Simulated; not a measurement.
## ZrO2: pressure series

Take ZrO2 in the fluorite structure (space group Fm-3m, No. 225) as the base.

```cif
data_O2Zr
_chemical_formula_sum 'Zr1 O2'
_space_group_name_H-M_alt 'P 1'
_space_group_IT_number 1
_cell_length_a 3.59869
_cell_length_b 3.59869
_cell_length_c 3.59869
_cell_angle_alpha 60.000
_cell_angle_beta 60.000
_cell_angle_gamma 60.000
loop_
_space_group_symop_operation_xyz
  'x, y, z'
loop_
_atom_site_label
_atom_site_type_symbol
_atom_site_fract_x
_atom_site_fract_y
_atom_site_fract_z
_atom_site_occupancy
Zr1 Zr 0.00000 0.00000 0.00000 1
O1 O 0.25000 0.25000 0.25000 1
O2 O 0.75000 0.75000 0.75000 1
```

The cell is relaxed at each pressure with the cubic symmetry kept, which fixes the atoms' fractional positions.

Method: r2SCAN, no spin-orbit coupling.

Notes on the quantities. enthalpy: H = E + PV relative to the base's energy; electron mass: degenerate bands, along [100].

| case | width of the top valence band | band gap | enthalpy | electron mass |
|---|---|---|---|---|
| base | 1.67 eV | 3.89 eV | – | 0.53, 2.1 mₑ (at Γ) |
| pressure −2 GPa | 1.67 eV | … | -0.14 eV/atom | 0.54, 2.1 mₑ (at Γ) |
| pressure −1 GPa | 1.67 eV | 3.87 eV | -0.07 eV/atom | 0.54, 2.1 mₑ (at Γ) |
| pressure 0.9 GPa | 1.68 eV | 3.90 eV | +0.06 eV/atom | 0.53, 2.1 mₑ (at Γ) |
| pressure 2.1 GPa | 1.68 eV | 3.91 eV | +0.14 eV/atom | 0.53, 2.0 mₑ (at Γ) |
| pressure 4.5 GPa | 1.69 eV | 3.94 eV | +0.31 eV/atom | 0.52, 2.0 mₑ (at Γ) |
| pressure 9 GPa | 1.70 eV | 3.99 eV | +0.61 eV/atom | 0.51, 2.0 mₑ (at Γ) |
| pressure 15 GPa | 1.71 eV | 4.05 eV | +1.00 eV/atom | 0.49, 2.0 mₑ (at Γ) |
| pressure 22.5 GPa | 1.73 eV | 4.11 eV | +1.48 eV/atom | 0.47, 1.9 mₑ (at Γ) |
| pressure 30 GPa | 1.74 eV | 4.18 eV | +1.96 eV/atom | 0.46, 1.9 mₑ (at Γ) |

Problem. Complete the table.

Solution. 
- pressure −2 GPa, band gap: 3.86 eV

Load acts through the strain it causes; cell and atoms are relaxed under it. Masses are band curvatures over ±0.01 Å⁻¹ around the edge. No phonon test of stability was made; without thermal motion, cubic ZrO2 at ambient pressure is unstable towards the tetragonal distortion, which the kept symmetry rules out here. Competing high-pressure phases were not computed. This is not the structure that ZrO2 has at room temperature and ambient pressure.
